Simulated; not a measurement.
Band offset of GaP/AlAs (10-10) on AlAs by the potential line-up, from a (10-10) superlattice of 5 layers of GaP and 3 of AlAs (both in the wurtzite type), in-plane lattice that of AlAs; the cell holds Ga10P10Al6As6 (GaP and AlAs held in this type, which need not be the stable form). Offsets are the edge of AlAs less that of GaP.

Methods: PBE (plane waves to 420 eV, PAW); HSE06 (plane waves to 420 eV, PAW). Geometries and values that name no level are of the first. Scalar-relativistic, without spin–orbit coupling; PBE gaps are too small against experiment. Its k-point mesh 6×4×1, Fermi–Dirac width 0.01 eV. HSE06 ran on meshes of its own (5×3×3); its edges and gaps are taken over the mesh and over extra points off it, mostly where PBE has its edges.

| quantity (eV) | GaP | AlAs |
|---|---|---|
| valence edge over the bulk's mean potential (HSE06) | 2.719 | 0.722 |
| conduction edge over the same (HSE06) | 4.384 | 3.089 |

In the superlattice the mean electrostatic potential energy in AlAs lies +1.782 eV against that in GaP (PBE).

### Question
Work out the offsets and the type of alignment.

### Answer
Valence: 0.722 − (2.719) + (+1.782) = -0.22 eV. Conduction: 3.089 − (4.384) + (+1.782) = +0.49 eV. The junction is type I (straddling).
